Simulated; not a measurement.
The parent structure is Cu$_{3}$N (space group Pm-3m, No. 221; a = 3.827 Å). Axes: x, y, z lie along the cube axes.

Calculations: PBE/PAW, no spin-orbit coupling.

Before the change:

| Item | Result |
|---|---|
| Band gap | 0.22 eV |
| Smallest direct gap | 0.75 eV |

Perturbation: tensor shear ε_xy = +1.67 % (engineering shear γ = 0.0334), atoms relaxed at fixed cell.

Question: Estimate the effect on the energy relative to the base, band gap, electron mass and smallest direct gap.

Answer: The energy grows by 0.9 meV/atom; the band gap decreases by 0.08 eV, from 0.22 eV to 0.14 eV; the electron mass stays at 2.4 mₑ along the heavy axis and 0.15 mₑ across (at M), with two equivalent lowest valleys, one heavy along x and one along y; the smallest direct gap drops by 0.17 eV to 0.58 eV.

The cells carry an imposed strain or load. Masses are band curvatures over ±0.01 Å⁻¹ around the edge. No phonon test of stability was made. All final runs are without spin polarisation. A zero or small gap of Cu3N can be the functional's error rather than a property of the material.
